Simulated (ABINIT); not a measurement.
## ABINIT run on TiB₂ (P1, 3 atoms in the cell): self-consistent single point

Method: PBE, norm-conserving pseudopotentials (PseudoDojo nc-sr-05 PBE standard) (plane waves; ABINIT).

Input as run:

```
# TiB2, PseudoDojo nc-sr-05 PBE standard
pp_dirpath "./"
pseudos "Ti.upf, B.upf"
acell 3*1.0
rprim
         2.8629350788   -4.9587490654    0.0000000000
         2.8629350788    4.9587490654    0.0000000000
         0.0000000000    0.0000000000    6.1038153825
natom 3
ntypat 2
znucl 22 5
typat 1 2 2
xred
         0.9906720000    0.9982600000    0.0035360000
         0.3360130000    0.6539170000    0.4790170000
         0.6733150000    0.3478230000    0.5174470000
ecut 42
occopt 7
tsmear 0.00734986
nband 14
kptopt 1
ngkpt 8 8 7
nshiftk 1
shiftk 0 0 0
nstep 100
toldfe 1.0e-09
prtwf 0
prtden 0
enunit 2
```

The program printed (abridged):

```
 Symmetries : space group P1 (#  1); Bravais aP (primitive triclinic)

 -outvars: echo values of preprocessed input variables --------
            acell      1.0000000000E+00  1.0000000000E+00  1.0000000000E+00 Bohr
             ecut      4.20000000E+01 Hartree
           enunit           2
              ixc     -101130
         kptrlatt        8    0    0      0    8    0      0    0    7
          kptrlen      4.27267077E+01
            natom           3
            nband          14
            ngfft          36      36      36
             nkpt         226
            nstep         100
             nsym           1
           ntypat           2
           occopt           7
            rprim      2.8629350788E+00 -4.9587490654E+00  0.0000000000E+00
                       2.8629350788E+00  4.9587490654E+00  0.0000000000E+00
                       0.0000000000E+00  0.0000000000E+00  6.1038153825E+00
          spgroup           1
           toldfe      1.00000000E-09 Hartree
           tsmear      7.34986000E-03 Hartree
            typat      1  2  2
             xred      9.9067200000E-01  9.9826000000E-01  3.5360000000E-03
                       3.3601300000E-01  6.5391700000E-01  4.7901700000E-01
                       6.7331500000E-01  3.4782300000E-01  5.1744700000E-01
            znucl       22.00000    5.00000

== DATASET  1 ==================================================================

 Real(R)+Recip(G) space primitive vectors, cartesian coordinates (Bohr,Bohr^-1):
 R(1)=  2.8629351 -4.9587491  0.0000000  G(1)=  0.1746459 -0.1008319  0.0000000
 R(2)=  2.8629351  4.9587491  0.0000000  G(2)=  0.1746459  0.1008319  0.0000000
 R(3)=  0.0000000  0.0000000  6.1038154  G(3)=  0.0000000  0.0000000  0.1638320
 Unit cell volume ucvol=  1.7330657E+02 bohr^3
 Angles (23,13,12)=  9.00000000E+01  9.00000000E+01  1.20000001E+02 degrees

 getcut: wavevector=  0.0000  0.0000  0.0000  ngfft=  36  36  36
         ecut(hartree)=     42.000   => boxcut(ratio)=   2.02168

12 -101130 2 -1 1586                          pspcod,pspxc,lmax,lloc,mmax
     nproj     2     2     2

12 -101130 1 -1 1534                          pspcod,pspxc,lmax,lloc,mmax
     nproj     2     2     0

   3.86250079E+02                                ecore*ucvol(ha*bohr**3)

_setup2: Arith. and geom. avg. npw (full set) are    2253.306    2253.295

--- !BeginCycle
solver: {iscf: 7, nstep: 100, nline: 4, wfoptalg: 0, }
tolerances: {toldfe: 1.00E-09, }
...

     iter   Etot(hartree)      deltaE(h)  residm     vres2
 ETOT  1  -65.097102796696    -6.510E+01 1.721E-01 1.280E+03
 ETOT  2  -64.521788911412     5.753E-01 3.287E-01 4.310E+03
 ETOT  3  -65.344472404168    -8.227E-01 4.147E-02 3.428E+01
 ETOT  4  -65.349993064366    -5.521E-03 5.460E-02 6.403E+00
 ETOT  5  -65.350992655027    -9.996E-04 1.353E-02 1.121E+00
 ETOT  6  -65.351187626652    -1.950E-04 1.311E-02 1.285E-02
 ETOT  7  -65.351190608814    -2.982E-06 5.608E-03 2.743E-04
 ETOT  8  -65.351190650998    -4.218E-08 2.879E-03 1.151E-04
 ETOT  9  -65.351190672976    -2.198E-08 1.778E-03 3.300E-06
 ETOT 10  -65.351190673590    -6.143E-10 1.274E-03 2.352E-08
 ETOT 11  -65.351190673595    -5.187E-12 1.412E-03 7.919E-11

 At SCF step   11, etot is converged :
  for the second time, diff in etot=  5.187E-12 < toldfe=  1.000E-09

 Cartesian components of stress tensor (hartree/bohr^3)
  sigma(1 1)= -1.74720087E-05  sigma(3 2)= -7.99220034E-06
  sigma(2 2)= -9.78739723E-05  sigma(3 1)= -2.10831425E-06
  sigma(3 3)=  1.87228578E-05  sigma(2 1)=  1.40759022E-05

 ----iterations are completed or convergence reached----

 reduced coordinates (array xred) for    3 atoms
       0.990672000000      0.998260000000      0.003536000000
       0.336013000000      0.653917000000      0.479017000000
       0.673315000000      0.347823000000      0.517447000000
 cartesian forces (eV/Angstrom) at end:
    1      0.35518235409025    -0.39923001987097    -0.24581273655401
    2      0.42845044290223     1.18333877609672     0.88399428123806
    3     -0.78363279699248    -0.78410875622575    -0.63818154468406
 frms,max,avg= 6.9501814E-01 1.1833388E+00  -1.024E-07  1.360E-07 -3.964E-06 e/A
 length scales=  1.000000000000  1.000000000000  1.000000000000 bohr
              =  0.529177208590  0.529177208590  0.529177208590 angstroms
 Fermi (or HOMO) energy (hartree) =   0.43507   Average Vxc (hartree)=  -0.47200
 Eigenvalues (hartree) for nkpt= 226  k points:
 kpt#   1, nband= 14, wtk=  0.00223, kpt=  0.0000  0.0000  0.0000 (reduced coord)
  -1.65909   -0.79057   -0.77939   -0.77859   -0.06306    0.32624    0.34617    0.34906
   0.35650    0.50124    0.50459    0.55909    0.57855    0.62007
      occupation numbers for kpt#   1
   2.00000    2.00000    2.00000    2.00000    2.00000    2.00000    2.00000    2.00000
   2.00000    0.00000    0.00000    0.00000    0.00000    0.00000
 prteigrs : prtvol=0 or 1, do not print more k-points.

 Fermi (or HOMO) energy (eV) =  11.83877   Average Vxc (eV)= -12.84388
 Eigenvalues (   eV  ) for nkpt= 226  k points:
 kpt#   1, nband= 14, wtk=  0.00223, kpt=  0.0000  0.0000  0.0000 (reduced coord)
 -45.14618  -21.51251  -21.20824  -21.18651   -1.71584    8.87735    9.41963    9.49850
   9.70087   13.63948   13.73061   15.21373   15.74325   16.87295
 prteigrs : prtvol=0 or 1, do not print more k-points.

--- !EnergyTerms
comment             : Components of total free energy in Hartree
kinetic             :  2.76565331523172E+01
hartree             :  1.21329288126351E+01
xc                  : -1.12926809304216E+01
Ewald energy        : -5.12698209679044E+01
psp_core            :  2.22871001495926E+00
local_psp           : -4.54823003439829E+01
non_local_psp       :  6.75631117889715E-01
internal            : -6.53509991445076E+01
'-kT*entropy'       : -1.91529087901249E-04
total_energy        : -6.53511906735955E+01
total_energy_eV     : -1.77829633512726E+03
band_energy         : -5.68379995946678E+00
...

-Cartesian components of stress tensor (GPa)         [Pressure=  9.4758E-01 GPa]
- sigma(1 1)= -5.14044157E-01  sigma(3 2)= -2.35138613E-01
- sigma(2 2)= -2.87955120E+00  sigma(3 1)= -6.20287364E-02
- sigma(3 3)=  5.50845401E-01  sigma(2 1)=  4.14127271E-01

 Calculation completed.
```

The run converged in 11 iterations.

The starting cell has typed, rounded lattice constants, without a prior relaxation at this level. Its atoms were displaced at random from the sites of space group no. 191. Spin polarisation is off. Forces in this geometry exceed 1 eV/Å.

Cost on one core of a shared machine: roughly 5 min.
